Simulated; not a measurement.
Base system: TiB2 (space group P6/mmm, No. 191; a = 2.994 Å, c = 3.160 Å). Axes: x lies along a and z along c of the hexagonal cell.

Calculations: unnamed code, LDA, PAW, cutoff 420 eV, no spin-orbit coupling.

Strains are applied to the cell and any free atomic positions relax; under biaxial strain the out-of-plane vector relaxes too.

One change was made to it. Results:

The pressure (mean of the normal stresses, compression positive) goes from zero to -12.9 GPa; the shortest interatomic distance increases by 0.0519 Å (1.729 Å → 1.780 Å); the band gap stays zero.

**Question.** Name the change that was made.
(A) biaxial strain +2.50 %, plane normal [001], relaxed out of plane
(B) biaxial strain +2.00 %, plane normal [001], relaxed out of plane
(C) biaxial strain +0.50 %, plane normal [001], relaxed out of plane
(D) biaxial strain +3.00 %, plane normal [001], relaxed out of plane
(E) biaxial strain −2.00 %, plane normal [001], relaxed out of plane

**Answer.** D, biaxial strain +3.00 %, plane normal [001], relaxed out of plane. For comparison, the pressure in the other runs: biaxial strain −2.00 %, plane normal [001], relaxed out of plane gives 10.4 GPa; biaxial strain +0.50 %, plane normal [001], relaxed out of plane gives -2.3 GPa; biaxial strain +2.00 %, plane normal [001], relaxed out of plane gives -8.9 GPa; biaxial strain +2.50 %, plane normal [001], relaxed out of plane gives -11.0 GPa.

The mesh was chosen for an insulator and is coarse for the gapless case. Without a gap, meshes like the base's 13×13×10 leave anisotropic stresses uncertain by several tenths of a GPa, and small strain energies with them. Stability against distortions was not tested. The final runs are not spin-polarised.
